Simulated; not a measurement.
We look at the surface energy of the Si16H4 slab, the mean of its two faces, with the listed reservoirs for the atoms in excess. Reaction: 16 Si (diamond) + 2 H2 (gas) → cell A.

Cell A: a slab of composition Si16H4 built on Si (diamond, Fd-3m) (100), with 12 atoms on that crystal's sites, 20 atoms, rectangular cell of 3.87 × 7.74 Å (29.9 Å²), symmetry P2/m within 0.02 Å, 12.2 Å thick under 16 Å of vacuum, in-plane vectors held at the crystal's; planes from bottom to top: H2 | Si2 × 8 | H2; foreign atoms: four times H bound to 1 Si at 1.50 Å; spin state with PBE: run without spin, k-point mesh 8×4×1.
```xyz
20
Lattice="3.8677 0.0000 0.0000 0.0000 7.7353 0.0000 0.0000 0.0000 27.9369" Properties=species:S:1:pos:R:3 pbc="T T T"
Si     0.0000     0.7028    18.5649
Si     0.0000     3.1116    18.6365
Si     1.9338     0.1190    17.3289
Si     1.9338     3.7544    17.4371
Si     1.9338     1.9892    15.8744
Si     1.9338     5.7641    16.1548
Si     3.8677     1.9877    14.5441
Si     3.8677     5.7474    14.7539
Si     3.8677     3.9218    13.1830
Si     3.8677     7.6815    13.3928
Si     1.9338     3.9051    11.7821
Si     1.9338     7.6800    12.0626
Si     1.9338     5.9147    10.4999
Si     1.9338     1.8148    10.6081
Si     3.8677     6.5576     9.3004
Si     3.8677     1.2311     9.3720
H      0.0000     0.1325    19.9552
H      0.0000     3.5972    20.0588
H      3.8677     6.0720     7.8782
H      3.8677     1.8013     7.9817
```

Reference: Si (diamond, Fd-3m), 4 atoms in the cell, the relaxed perfect crystal repeated, atoms not moved again, k-point mesh 8×4×11 on the run's own vectors.

Reference: an isolated H2 molecule (singlet) in a box of 11 × 11 × 13 Å.

All numbers come from an electronic-structure code, plane waves with PAW, its PAW set soft_1, cutoff 420 eV, 500 eV for r2SCAN. The structures are at rest with PBE, within the held lattices; other levels are single points on them. HSE06 runs on coarser k-point meshes, mended by the PBE difference between the two meshes. Neutral cells; Fermi-Dirac smearing of at most 0.05 eV in the solids, energies taken to zero width. The lattices are those relaxed with PBE or held as stated, so at other levels the solids can be strained, which adds to the spread. Larger cells are relaxed from a start prepared with the learned potential CHGNet till forces fall under 0.03 eV/Å, which some starts already meet. A dispersion term (D3(BJ), or D4 for r2SCAN) was computed beside these levels and is taken off wherever the name lacks it. Space groups of crystals are read within 0.01 Å. Nuclei at rest; no vibrational terms. The structures are the rest points that the relaxations reached, not proven lowest. Values are for these cell sizes. Cell A has symmetry P2/m within 0.02 Å and got no random move, so less symmetric positions, which may lie lower, weren't tried.

Give the value at the level HSE06.

0.25 J/m², for 16 Si (diamond) + 2 H2 (gas) → cell A.

What do the other levels give, and how wide is the spread?


| Method | value (J/m²) | less HSE06 |
|---|---|---|
| PBE | 0.24 | -0.01 |
| r2SCAN | 0.30 | 0.05 |

The levels shown span 0.06 J/m², from PBE (0.24) to r2SCAN (0.30).
